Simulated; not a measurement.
A computed series for HgSe: response to strain

The parent structure is HgSe in the zinc blende structure (space group F-43m, No. 216).

```yaml
crystal:
  lattice:
    - [0.00000, 3.03148, 3.03148]
    - [3.03148, 0.00000, 3.03148]
    - [3.03148, 3.03148, 0.00000]
  atoms:
    - { symbol: Hg, position: [0.00000, 0.00000, 0.00000] }
    - { symbol: Se, position: [0.25000, 0.25000, 0.25000] }
```

Cartesian axes are those of the cell as printed.

Strains are applied to the cell and any free atomic positions relax; under biaxial strain the out-of-plane vector relaxes too.

Level of theory: LDA (PAW, scalar-relativistic without spin-orbit coupling).

Candidates:
(a) biaxial strain +0.83 %, plane normal [111], relaxed out of plane
(b) biaxial strain +1.25 %, plane normal [111], relaxed out of plane
(c) biaxial strain +1.67 %, plane normal [111], relaxed out of plane

Notes on the quantities. energy relative to the base: free energy F.

Q: Order them by energy relative to the base, lowest first.

A: (a) biaxial strain +0.83 %, plane normal [111], relaxed out of plane (+1.1 meV/atom), (b) biaxial strain +1.25 %, plane normal [111], relaxed out of plane (+2.5 meV/atom), (c) biaxial strain +1.67 %, plane normal [111], relaxed out of plane (+4.4 meV/atom)

Stability against distortions was not tested. The final runs are not spin-polarised.
